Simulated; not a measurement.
A user runs the unnamed code on Li3CrC3O9 (Ama2, 32 atoms in the cell) and asks whether the run is sound. The aim is a self-consistent single point with DFT, LDA (PW92)+U, plane waves, default PAW files made with PBE.

Cell that was meant: a = 9.4898 Å, b = 6.0108 Å, c = 6.0108 Å, α = 107.75°, β = 90.00°, γ = 90.00°.

Part of the input:

Unnamed-code input:
```yaml
    - { symbol: O, position: [0.750000, 0.974390, 0.867790] }
    - { symbol: O, position: [0.250000, 0.486200, 0.744320] }
    - { symbol: O, position: [0.750000, 0.744320, 0.486200] }
    - { symbol: Li, position: [0.747777, 0.402928, 0.367260] }
kpoints:
  mp_grid: { grid: [3, 4, 4] }
hamiltonian:
```

Output (repeated stretches shortened):

```
WARN basis.ecutwfc = 420 eV, the default
WARN dft: RAYON_NUM_THREADS=1 ignored (pool sized by the plan → 1); use --threads N
   [... lines left out ...]
PAW frozen core: O, regenerated for the run's functional, and the local potential with it
Initial density: superposition of atomic densities (chi_scale 0.1, normalization cell, long waves kept (reshape's long-wave potential 0.37 eV rms))
Starting moments: Σ|m| = 6 μB on 2 of 33 sites
Initial wavefunctions: pseudopotential atomic-orbital guess
Eigensolver: davidson
Functional: x = slater, c = lda
SCF iter   1: F=—  HF=-17121.268390 eV  |F-HF|=—  |Δ(HF+E_count)|=         —  Δρ=1.04e-1 (↑1.04e-1 ↓7.27e-2)  dr2=1.07e2  dr2_m=2.16e0  M=7.140 μB ∫|m|=8.908 μB  β_m=1.00  ethr=3.10e-3  ⟨swp⟩=16.0  Hψ=55549  notcnv=0  defer=299
all-band conjugate gradients solve this SCF's bands
preconditioner: auto → Kerker (q_TF=auto, 2.473 Å⁻¹)
   [... lines left out ...]
SCF iter  23: F=—  HF=-17097.266908 eV  |F-HF|=—  |Δ(HF+E_count)|=   1.88e-7  Δρ=4.12e-6 (↑4.12e-6 ↓2.21e-6)  dr2=1.07e-7  dr2_m=1.25e-8  M=9.000 μB ∫|m|=9.638 μB  β_m=0.73  ethr=2.67e-10  ⟨swp⟩=3.6  Hψ=14020  notcnv=0  defer=1439
SCF iter  24: F=-17097.266908 eV  HF=-17097.266908 eV  |F-HF|=4.81e-9  |Δ(HF+E_count)|=   4.00e-8  Δρ=1.57e-6 (↑1.57e-6 ↓1.21e-6)  dr2=2.44e-8  dr2_m=8.30e-10  M=9.000 μB ∫|m|=9.638 μB  ethr=5.52e-11  ⟨swp⟩=31.7  Hψ=72364  notcnv=0
SCF 1 converged in 24 iterations: F = -17097.266908 eV  dr2 = 2.44e-8
Magnetization: 9.0000 μB (95.0000 up, 86.0000 down)
Absolute magnetization: 9.6572 μB (∫|ρ↑−ρ↓|, with the PAW one-centre terms)
Spin contamination: 0.1354 ħ² per cell (⟨S²⟩ above its minimum at these occupations)
Per-site moments (μB) at R_I (Å): [(0.00041790937561659403, 0.8219793043477229), (0.00039722105268776345, 0.8219793043477229), (0.0004599065344853671, 0.8257146408688958), (5.088870136513196e-5, 0.02062407436736411), (0.0011595097949232299, [...]
Free energy (F): -17097.266908 eV
Internal energy: -17097.266595 eV  (E = F + TS)
E sigma→0 (E₀):  -17097.266751 eV
Entropy (-TS):   -0.000313 eV (-0.009 meV/atom)
Fermi energy:    5.535100 eV
--- Forces (eV/Å), atoms counted from 1 ---
   [... lines left out ...]
--- Stress (GPa, compression-positive) ---
      219.077640    -285.168142    -394.378227
     -285.168140     349.480155     495.434873
     -394.378228     495.434873     677.564391
  P = ⅓ Tr σ = 415.3741 GPa (4153.741 kbar)
  The stress holds the Pulay correction. Without it, at fixed plane waves, as pw.x and ABINIT print it: P = 414.2708 GPa
Occupation matrices written to occupation_matrices
```

Question: Can these results be used? Check the input.

Answer: The run is not sound. The fault is one atom entered twice. Two nuclei at or near one point give a huge ion-ion repulsion and overlapping cores, and the electron count is too high as well. To fix it, remove the duplicate atom. The run converged in 24 iterations without an error; against the sound input the pressure goes from -9.77 to 415.4 GPa, the largest force goes from 0.851 to 51880 eV/Å and the size of the net moment goes from 0.19 to 0.27 μB/atom.

The sound input it was made from differs as follows (other fixes are possible):
```diff
-    - { symbol: Li, position: [0.747777, 0.402928, 0.367260] }
```

With that input, the run converged in 22 iterations: free energy E − TS (on the zero of these files) -19313.9876 eV; top of the valence band (on the code's own zero) 3.42 eV; gap on the k-point mesh 1.91 eV; pressure -9.77 GPa; largest force (vector length) 0.851 eV/Å (DFT, LDA (PW92)+U, plane waves, default PAW files made with PBE).

On the sound input: the starting cell comes from a database of computed structures (which also holds hypothetical and non-ambient phases and stackings), without a prior relaxation at this level. The magnetic order is the one reached from the typed start; others were not searched systematically. With U or open f shells several self-consistent states can exist. With a pressure of about -10 GPa the cell is away from its equilibrium volume at this level. The unnamed code's pressure includes its estimate of the finite-basis (Pulay) stress. Without the estimate this run gives -10.79 GPa.

These are the values that this program gave, and no reference: magnets with a U can end in a higher state.
